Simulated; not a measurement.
## Sr, alloy series

Consider Sr in the fcc (Cu type) structure (space group Fm-3m, No. 225; a = 5.923 Å).

The other end (x = 1) is Ca in the fcc (Cu type) structure (space group Fm-3m, No. 225): 40.58 Å³/atom, gap zero.

Ca replaces a fraction x of Sr; each row is one arrangement (x, atoms in the cell, starting space group or random), fully relaxed.

The values are results of PBEsol, scalar-relativistic without spin-orbit coupling, earlier PAW set, not measurements.

| Ca fraction x | volume per atom (Å³/atom) |
|---|---|
| 0 | 51.935 |
| 0.25 (R-3m, 4 atoms) | 48.978 |
| 0.25 (C2/m, 4 atoms) | 48.926 |
| 0.5 (Pmmn, 4 atoms) | 45.932 |
| 0.5 (P4/nmm, 4 atoms) | 46.056 |
| 0.5 (R-3m, 4 atoms) | 46.045 |
| 0.667 (I4/mmm, 3 atoms) | 44.190 |
| 0.75 (C2/m, 4 atoms) | ? |
| 1 | 40.577 |

**Question.** Fit V(x) = (1 − x) V(0) + x V(1) − b x(1 − x) with the ends held (b = 0 is Vegard's rule) to the rows shown and predict the withheld row.

**Answer.** Least squares on the printed values gives b = 0.90 Å³/atom, against 43.416 Å³/atom from the straight line alone (largest residual 0.100 Å³/atom); this predicts 43.249 Å³/atom, and the run gives 43.248 Å³/atom, in agreement.

These are small ordered cells, not random alloys; other orderings at the same x differ. No phonon test of stability was made.
